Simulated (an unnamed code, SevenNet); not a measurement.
For Ta₂Si (I4/mcm, No. 140, 6 atoms in the cell; start mp-2783), the machine-learned potential SevenNet-l3i5 (trained on PBE and PBE+U data) gives:

```
Property              Value
------------------  -------
lattice constant a  6.188 Å
c axis length       5.098 Å
```

Q: What does r²SCAN (plane waves, PAW; the unnamed code) give for the same quantities?

A: 
- lattice constant a: 6.168 Å (shrinks by 0.3 %)
- lattice parameter c: 5.053 Å (falls by 0.9 %)

Changes are worked out from the printed values.

Unless a cell is named, each level is at its own relaxed cell (SevenNet-l3i5 16.27, r²SCAN 16.02 Å³/atom).

Levels without +SOC leave out spin–orbit coupling, which shifts energies and cells of such heavy elements.

Caveats: the relaxation could not lower the start's symmetry, so the cell can be a saddle point above a distorted one (SevenNet-l3i5, r²SCAN). The unnamed code's density-functional and Hartree–Fock values are scalar-relativistic unless marked +SOC, with PAW data made under PBE.

A start named mp-… is a Materials Project structure, which need not be a measured phase.
